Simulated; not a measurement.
```
CELL_PARAMETERS angstrom
      3.77546     0.00000     0.00000
     -1.88773     3.26965     0.00000
      0.00000     0.00000    73.00794
ATOMIC_POSITIONS crystal
  La 0.00000 0.00000 0.00061
  La 0.66667 0.33333 0.04188
  La 0.33333 0.66667 0.08312
  La 0.66667 0.33333 0.12521
  La 0.33333 0.66667 0.16645
  La 0.00000 0.00000 0.20772
  La 0.33333 0.66667 0.24983
  La 0.00000 0.00000 0.29184
  La 0.33333 0.66667 0.33394
  La 0.00000 0.00000 0.37522
  La 0.66667 0.33333 0.41645
  La 0.00000 0.00000 0.45855
  La 0.66667 0.33333 0.49978
  La 0.33333 0.66667 0.54106
  La 0.66667 0.33333 0.58316
  La 0.33333 0.66667 0.62517
  La 0.66667 0.33333 0.66728
  La 0.33333 0.66667 0.70855
  La 0.00000 0.00000 0.74979
  La 0.33333 0.66667 0.79188
  La 0.00000 0.00000 0.83312
  La 0.66667 0.33333 0.87439
  La 0.00000 0.00000 0.91649
  La 0.66667 0.33333 0.95851
```

The numbers are results of PBE (plane waves to 420 eV, PAW), not measurements. No spin–orbit coupling. Its k-point mesh 27×27×2, Fermi–Dirac width 0.1 eV.

Task: Which polytype is this, and how does it compare with the cubic form?

Result: La 24R (hchhchhh), stacking ACBCBABABACACBCBCBABACAC, hexagonality 75 %, space group R-3m (a stacking that need not occur in nature); +10 meV/atom against 3C, layer spacing over a = 0.8057 (ideal 0.8165).
